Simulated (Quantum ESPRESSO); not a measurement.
Quantum ESPRESSO run on CoSn₂ (I4/mcm, 6 atoms in the cell): self-consistent single point.

Method of the run: PBEsol, PSlibrary PAW (PBE) pseudopotentials (plane waves; Quantum ESPRESSO 7.5).

```
CoSn2
1.0
    3.15223    -3.15223     2.72526
    3.15223     3.15223     2.72526
   -3.15223    -3.15223     2.72526
Co Sn
2 4
Direct
  0.00000   0.25000   0.25000
  0.00000   0.75000   0.75000
  0.50000   0.33337   0.16663
  0.50000   0.66663   0.83337
  0.83326   0.83337   0.33337
  0.16674   0.16663   0.66663
```

Reference input (self-consistent single point, DFT, PBEsol, plane waves, PSlibrary PAW (PBE) pseudopotentials): ecutwfc = 55 Ry; ecutrho = 330 Ry; occupations = smearing; smearing = marzari-vanderbilt; degauss = 0.0036749 Ry; input_dft = pbesol; potentials = {Co: Co.pbe-n-kjpaw_psl.1.0.0.UPF, Sn: Sn.pbe-dn-kjpaw_psl.1.0.0.UPF}; K_POINTS = automatic 5 5 5 0 0 0; conv_thr = 1e-10 Ry; mixing_beta = 0.5. This run's input differs from it in these lines:

```diff
@@ -36,3 +36,3 @@
 K_POINTS {automatic}
-5 5 5  0 0 0
+6 6 6  1 1 1
```

Output, abridged:

```
     Self-consistent Calculation

     iteration #  1     ecut=    55.00 Ry     beta= 0.50

     total energy              =   -2063.18564506 Ry
     estimated scf accuracy    <       3.99867019 Ry

     iteration #  2     ecut=    55.00 Ry     beta= 0.50

     total energy              =   -2061.10958270 Ry
     estimated scf accuracy    <      71.29783367 Ry

     iteration #  3     ecut=    55.00 Ry     beta= 0.50

     total energy              =   -2065.70520828 Ry
     estimated scf accuracy    <       0.14335404 Ry

   [... 19 blocks of this kind left out ...]

     iteration # 23     ecut=    55.00 Ry     beta= 0.50

     total energy              =   -2065.69408703 Ry
     estimated scf accuracy    <          1.0E-10 Ry

     iteration # 24     ecut=    55.00 Ry     beta= 0.50
     End of self-consistent calculation

     the Fermi energy is    14.1915 ev

!    total energy              =   -2065.69408703 Ry
     estimated scf accuracy    <          8.2E-11 Ry
     smearing contrib. (-TS)   =      -0.00003662 Ry
     internal energy E=F+TS    =   -2065.69405041 Ry

     convergence has been achieved in  24 iterations

     Forces acting on atoms (cartesian axes, Ry/au):

     atom    1 type  1   force =     0.00000000    0.00000000    0.00000000
     atom    2 type  1   force =     0.00000000    0.00000000    0.00000000
     atom    3 type  2   force =     0.00049532    0.00049532    0.00000000
     atom    4 type  2   force =    -0.00049532   -0.00049532    0.00000000
     atom    5 type  2   force =    -0.00049532    0.00049532    0.00000000
     atom    6 type  2   force =     0.00049532   -0.00049532    0.00000000

     Total force =     0.001401     Total SCF correction =     0.000026

          total   stress  (Ry/bohr**3)                   (kbar)     P=      -32.06
  -0.00018137  -0.00000000  -0.00000000          -26.68       -0.00       -0.00
  -0.00000000  -0.00018137   0.00000000           -0.00      -26.68        0.00
  -0.00000000   0.00000000  -0.00029102           -0.00        0.00      -42.81

   JOB DONE.
```

The run converged in 24 iterations. Against the reference run the free energy rises by 13.8 meV/atom, the pressure goes from -3.42 to -3.21 GPa and the forces on the Sn atoms reverse direction (size 0.022 eV/Å before, 0.018 eV/Å after). These changes come from the k-point sampling alone, so forces this small aren't settled on these meshes.

The starting cell comes from a database of computed structures (which also holds hypothetical and non-ambient phases and stackings), without a prior relaxation at this level. Spin polarisation is off.

Cost on one core of a shared machine: roughly 7 min.
